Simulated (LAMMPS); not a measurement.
One set-up with several potentials: 320 Si atoms arriving one at a time, 3 ps apart with 0.2 eV each, on 1063 Å² of the (001) face of Si (diamond structure) held at 340 K.

Interatomic potentials used:
- Si.edip: classical MD, pair style edip, file Si.edip (LAMMPS); Justo, Bazant, Kaxiras, Bulatov and Yip, Phys Rev B, 58, 2539 (1998)
- Si.sw: classical MD, pair style sw, file Si.sw (LAMMPS); Stillinger and Weber,  Phys Rev B, 31, 5262, (1985)
- Si.tersoff: classical MD, pair style tersoff, file Si.tersoff (LAMMPS); Tersoff, Phys Rev B, 37, 6991 (1988)
- Si.tersoff.mod: classical MD, pair style tersoff/mod, file Si.tersoff.mod (LAMMPS); Kumagai, Izumi, Hara and Sakai, Comp Mat Sci, 39, 457 (2007)
- Si.tersoff.modc: classical MD, pair style tersoff/mod/c, file Si.tersoff.modc (LAMMPS)
- SiCGe.tersoff-Si(D)-Ge: classical MD, pair style tersoff, file SiCGe.tersoff (SiCGe.tersoff-Si(D)-Ge) (LAMMPS); Tersoff, Phys Rev B, 39, 5566 (1989)
- SiC_1994.tersoff: classical MD, pair style tersoff, file SiC_1994.tersoff (LAMMPS); Tersoff, Phys Rev B, 49, 16349 (1994)
- SiC_Erhart-Albe.tersoff: classical MD, pair style tersoff, file SiC_Erhart-Albe.tersoff (LAMMPS); Erhart and Albe, Phys Rev B, 71, 035211 (2005)

```json
[
 {"potential": "Si.edip", "height": "6.2 Å", "film": "partly crystalline", "roughness": "1.3 Å", "mean coordination inside the film": "4.10"},
 {"potential": "Si.sw", "height": "6.3 Å", "film": "partly crystalline", "roughness": "1.2 Å", "mean coordination inside the film": "4.13"},
 {"potential": "Si.tersoff", "height": "6.7 Å", "film": "disordered", "roughness": "1.9 Å", "mean coordination inside the film": "4.05"},
 {"potential": "Si.tersoff.mod", "height": "6.6 Å", "film": "disordered", "roughness": "1.2 Å", "mean coordination inside the film": "4.07"},
 {"potential": "Si.tersoff.modc", "height": "6.4 Å", "film": "disordered", "roughness": "1.1 Å", "mean coordination inside the film": "4.12"},
 {"potential": "SiCGe.tersoff-Si(D)-Ge", "height": "9.1 Å", "film": "disordered", "roughness": "2.5 Å", "mean coordination inside the film": "3.60"},
 {"potential": "SiC_1994.tersoff", "height": "8.8 Å", "film": "disordered", "roughness": "2.1 Å", "mean coordination inside the film": "3.60"},
 {"potential": "SiC_Erhart-Albe.tersoff", "height": "6.9 Å", "film": "disordered", "roughness": "1.6 Å", "mean coordination inside the film": "4.06"}
]
```

Caution: growth rates of MD are many orders above those of real deposition.

Caution: the (001) face starts bulk-cut, without dimer rows.
